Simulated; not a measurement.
A structure of Zn(Ge,Si)P2 alloy cell Zn4GeP8Si3 (chalcopyrite start) off equilibrium:

```xyz
16
Lattice="5.4402 0.0000 0.0000 0.0000 5.4402 0.0000 0.0000 0.0000 10.6219" Properties=species:S:1:pos:R:3 pbc="T T T"
Zn     0.0000     0.0000     0.0000
Zn     2.7201     2.7201     5.3110
Zn     0.0000     2.7201     2.6787
Zn     2.7201     0.0000     7.9433
Si     0.0000     0.0000     5.3110
Ge     2.7201     2.7201     0.0000
Si     2.7201     0.0000     2.6805
Si     0.0000     2.7201     7.9414
P      1.2555     1.3563     6.6338
P      4.0237     4.1330     1.3793
P      4.1330     1.4165     9.2427
P      1.3563     4.1847     3.9881
P      1.4165     1.3072     1.3793
P      4.1847     4.0839     6.6338
P      4.0839     1.2555     3.9881
P      1.3072     4.0237     9.2427
```

These are PBE (plane waves to 420 eV, PAW) values and carry that method's errors. Spin–orbit coupling is left out. Its k-point mesh 4×4×2, Fermi–Dirac width 0.01 eV.

Q: What forces act on the atoms (eV/Å, in the order given), and what is the pressure?

A: 
```
atom      Fx      Fy      Fz
----  ------  ------  ------
Zn1    0.000   0.000   0.000
Zn2    0.000   0.000   0.000
Zn3    0.000   0.000  -0.003
Zn4    0.000   0.000   0.003
Si5    0.000   0.000   0.000
Ge6    0.000   0.000   0.000
Si7    0.000   0.000   0.054
Si8    0.000   0.000  -0.054
P9     0.166   0.089  -0.114
P10   -0.049  -0.245  -0.106
P11   -0.245   0.049   0.106
P12    0.089  -0.166   0.114
P13    0.049   0.245  -0.106
P14   -0.166  -0.089  -0.114
P15   -0.089   0.166   0.114
P16    0.245  -0.049   0.106
```

Pressure: -0.02 GPa.
